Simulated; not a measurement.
This concerns the energy change from cell B to cell A (O taken out beside a domain wall). Both cells hold two domains of HfO2 with opposite polarization along the first axis, parted by walls normal to the long axis. Sites are counted against a single domain, so the 12 empty sites of cell B and the 12 atoms off the sites are oxygens shifted in the reversed domain, not vacancies; cell A has one true vacancy. Reaction: cell B → cell A + 1/2 O2 (gas). Negative: the products are lower in energy.

Cell A: a cell of 72 sites of HfO2 (Pca2₁) with composition Hf24O47, with 13 sites empty, 0 held by another element and 12 atoms off the sites; spin state with PBE: run without spin, k-point mesh 4×4×1.
```
CELL_PARAMETERS angstrom
      5.10112     0.00000     0.00000
      0.00000     5.06905     0.00000
      0.00000     0.00000    31.76167
ATOMIC_POSITIONS crystal
  Hf 0.80073 0.52592 0.06669
  Hf 0.29846 0.51920 0.99451
  Hf 0.29002 0.99055 0.07783
  Hf 0.77595 0.98501 0.48339
  O  0.04611 0.71628 0.11150
  O  0.17864 0.34024 0.05028
  O  0.03032 0.82165 0.02896
  O  0.71775 0.34687 0.00936
  O  0.53003 0.78388 0.03291
  O  0.52692 0.67190 0.44842
  O  0.66003 0.18469 0.09326
  Hf 0.79385 0.51958 0.23378
  Hf 0.29421 0.52368 0.16132
  Hf 0.29392 0.98737 0.24500
  Hf 0.79418 0.98910 0.15003
  O  0.04373 0.71539 0.27763
  O  0.15292 0.18794 0.13315
  O  0.15254 0.32228 0.21698
  O  0.04298 0.79283 0.19424
  O  0.65245 0.32354 0.17778
  O  0.54304 0.79182 0.20091
  O  0.54381 0.72062 0.11699
  O  0.65304 0.18368 0.26171
  Hf 0.79248 0.51688 0.40067
  Hf 0.29664 0.51846 0.32870
  Hf 0.30359 0.98435 0.41244
  Hf 0.79463 0.98230 0.31750
  O  0.02721 0.73623 0.44599
  O  0.15360 0.18312 0.30130
  O  0.16396 0.32160 0.38681
  O  0.04356 0.78202 0.36144
  O  0.65523 0.31955 0.34530
  O  0.54563 0.79108 0.36697
  O  0.54308 0.71294 0.28431
  O  0.68118 0.16141 0.42674
  Hf 0.26301 0.97446 0.91148
  Hf 0.76533 0.98126 0.98365
  Hf 0.77390 0.50989 0.90034
  Hf 0.26196 0.52490 0.49429
  O  0.40396 0.31555 0.88480
  O  0.52552 0.80304 0.52906
  O  0.53384 0.71660 0.94518
  O  0.34588 0.15365 0.96873
  O  0.03361 0.67865 0.94911
  O  0.88513 0.16010 0.92781
  O  0.87930 0.34030 0.50816
  O  0.01779 0.78403 0.86658
  Hf 0.27041 0.98076 0.74436
  Hf 0.76990 0.97670 0.81684
  Hf 0.77078 0.51326 0.73320
  Hf 0.26973 0.51106 0.82814
  O  0.41270 0.31547 0.71620
  O  0.52005 0.77971 0.86107
  O  0.52089 0.70867 0.77711
  O  0.41213 0.17719 0.80024
  O  0.02109 0.70753 0.78383
  O  0.91235 0.17837 0.76124
  O  0.91127 0.31230 0.84497
  O  0.02094 0.78494 0.70041
  Hf 0.27249 0.98402 0.57710
  Hf 0.76970 0.98304 0.64938
  Hf 0.76517 0.51986 0.56596
  Hf 0.27018 0.51718 0.66075
  O  0.39966 0.32394 0.54741
  O  0.52123 0.78696 0.69358
  O  0.51798 0.70924 0.61074
  O  0.41271 0.18324 0.63207
  O  0.02011 0.71447 0.61670
  O  0.90746 0.18083 0.59278
  O  0.91290 0.31607 0.67731
  O  0.02528 0.78344 0.53324
```

Cell B: a cell of 72 sites of HfO2 (Pca2₁) with composition Hf24O48, with 12 sites empty, 0 held by another element and 12 atoms off the sites; spin state with PBE: run without spin, k-point mesh 4×4×1.
```
CELL_PARAMETERS angstrom
      5.10112     0.00000     0.00000
      0.00000     5.06905     0.00000
      0.00000     0.00000    31.76167
ATOMIC_POSITIONS crystal
  Hf 0.80217 0.52475 0.06651
  Hf 0.29873 0.51946 0.99437
  Hf 0.29169 0.98971 0.07761
  Hf 0.79787 0.98053 0.48358
  O  0.04801 0.71438 0.11136
  O  0.21877 0.15375 0.46872
  O  0.18038 0.33950 0.05022
  O  0.03155 0.82069 0.02889
  O  0.71981 0.34626 0.00922
  O  0.53141 0.78339 0.03271
  O  0.53068 0.67935 0.44906
  O  0.66219 0.18283 0.09310
  Hf 0.79523 0.51621 0.23339
  Hf 0.29601 0.52155 0.16101
  Hf 0.29516 0.98372 0.24456
  Hf 0.79595 0.98667 0.14973
  O  0.04509 0.71074 0.27753
  O  0.15516 0.18557 0.13299
  O  0.15484 0.31984 0.21660
  O  0.04491 0.79040 0.19414
  O  0.65472 0.32137 0.17750
  O  0.54532 0.78925 0.20043
  O  0.54582 0.71863 0.11666
  O  0.65468 0.18019 0.26134
  Hf 0.79095 0.51026 0.40034
  Hf 0.29544 0.51338 0.32821
  Hf 0.30137 0.97522 0.41144
  Hf 0.79562 0.97851 0.31694
  O  0.03055 0.71659 0.44523
  O  0.15437 0.17863 0.30043
  O  0.16143 0.31715 0.38484
  O  0.04518 0.78137 0.36129
  O  0.65456 0.31439 0.34495
  O  0.54736 0.78560 0.36659
  O  0.54465 0.70962 0.28382
  O  0.67944 0.16054 0.42774
  Hf 0.26332 0.97522 0.91144
  Hf 0.76682 0.98053 0.98358
  Hf 0.77374 0.51026 0.90034
  Hf 0.26596 0.51946 0.49437
  O  0.40326 0.31715 0.88484
  O  0.53314 0.82069 0.52889
  O  0.53414 0.71659 0.94523
  O  0.34592 0.15375 0.96872
  O  0.03401 0.67935 0.94906
  O  0.88524 0.16054 0.92774
  O  0.84488 0.34626 0.50922
  O  0.01733 0.78560 0.86659
  Hf 0.26953 0.98372 0.74456
  Hf 0.76907 0.97851 0.81694
  Hf 0.76946 0.51621 0.73339
  Hf 0.26925 0.51338 0.82821
  O  0.40985 0.31984 0.71660
  O  0.51951 0.78137 0.86129
  O  0.51960 0.71074 0.77753
  O  0.41032 0.17863 0.80043
  O  0.02004 0.70962 0.78382
  O  0.91000 0.18019 0.76134
  O  0.91013 0.31439 0.84495
  O  0.01937 0.78925 0.70043
  Hf 0.27300 0.98971 0.57761
  Hf 0.76874 0.98667 0.64973
  Hf 0.76252 0.52475 0.56651
  Hf 0.26868 0.52155 0.66101
  O  0.38431 0.33950 0.55022
  O  0.51978 0.79040 0.69414
  O  0.51668 0.71438 0.61136
  O  0.40953 0.18557 0.63299
  O  0.01887 0.71863 0.61666
  O  0.90250 0.18283 0.59310
  O  0.90997 0.32137 0.67750
  O  0.03328 0.78339 0.53271
```

Reference: an isolated O2 molecule (triplet) in a box of 11 × 11 × 13 Å.

Plane-wave PAW calculations with the program, its default PAW set, cutoff 420 eV, 500 eV for r2SCAN. The structures are at rest with PBE, within the held lattices; other levels are single points on them. Neutral cells; Fermi-Dirac smearing of at most 0.05 eV in the solids, energies taken to zero width. The lattices are those relaxed with PBE, so at other levels the solids can be strained, which adds to the spread. Larger cells are relaxed from a start prepared with the learned potential CHGNet, on a coarser mesh till forces fall under 0.03 eV/Å, which some starts already meet. A dispersion term (D3(BJ), or D4 for r2SCAN) was computed beside these levels and is taken off wherever the name lacks it. The PAW files were made for PBE and serve at the other functionals too. Space groups of crystals are read within 0.01 Å. Nuclei at rest; no vibrational terms. Cells are local rest points, mostly with their start's symmetry. The runs are scalar-relativistic, without spin-orbit coupling. Values are for these cell sizes. Cell B has symmetry P2₁/c within 0.02 Å and got no random move, so less symmetric positions, which may lie lower, weren't tried.

What value does r2SCAN give?

6.50 eV, for cell B → cell A + 1/2 O2 (gas).

List the value at the remaining levels and say how far they part.


| Level | value (eV) | less r2SCAN |
|---|---|---|
| PBE | 5.89 | -0.61 |

The levels shown span 0.61 eV, from PBE (5.89) to r2SCAN (6.50).
